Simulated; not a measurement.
Amorphous cells of 8 compositions: the gap between the highest filled and lowest empty level at the zone centre, by PBE and by a single point of HSE06 on the same geometry (PBE, scalar-relativistic without spin-orbit coupling (plane waves to 420 eV, PAW); exact exchange cut at the cells' faces). The networks come from melt-quench runs on the CHGNet potential at compositions and starting densities chosen by hand, with anions pushed apart in the CHGNet dynamics, and DFT then relaxed them. The cells are small and were quenched far faster than real films, so single cells scatter. Defect or tail levels can set these gaps. The rows are the first to finish with both values and no moments.

```json
[
 {"cell": "A (Si24O50Sn, 2.34 g/cm3)", "PBE gap x (eV)": "2.83", "HSE06 gap y (eV)": "4.57"},
 {"cell": "B (Si24O51In2, 2.47 g/cm3)", "PBE gap x (eV)": "3.44", "HSE06 gap y (eV)": "5.18"},
 {"cell": "C (Al40O60, 3.07 g/cm3)", "PBE gap x (eV)": "3.51", "HSE06 gap y (eV)": "5.19"},
 {"cell": "D (Si24O49Mg, 2.16 g/cm3)", "PBE gap x (eV)": "3.98", "HSE06 gap y (eV)": "5.73"},
 {"cell": "E (Si24O49Ca, 2.15 g/cm3)", "PBE gap x (eV)": "4.14", "HSE06 gap y (eV)": "5.79"},
 {"cell": "F (Si24O50Ti, 2.22 g/cm3)", "PBE gap x (eV)": "4.20", "HSE06 gap y (eV)": "6.03"},
 {"cell": "G (Si24O50Ge, 2.27 g/cm3)", "PBE gap x (eV)": "4.43", "HSE06 gap y (eV)": "withheld"},
 {"cell": "H (Si24O50Hf, 2.44 g/cm3)", "PBE gap x (eV)": "4.70", "HSE06 gap y (eV)": "6.51"}
]
```

Task: Fit a straight line through the 7 full rows and predict the withheld value for G (Si24O50Ge, 2.27 g/cm3).

Result: Means: x = 3.829, y = 5.571. Slope = Σ(Δx Δy) / Σ(Δx²) = 2.354 / 2.267 = 1.04; the r.m.s. residual is 0.055. Prediction: 5.571 + 1.04 × (4.43 − 3.829) = 6.20. The run gave 6.40, 0.20 above the line.
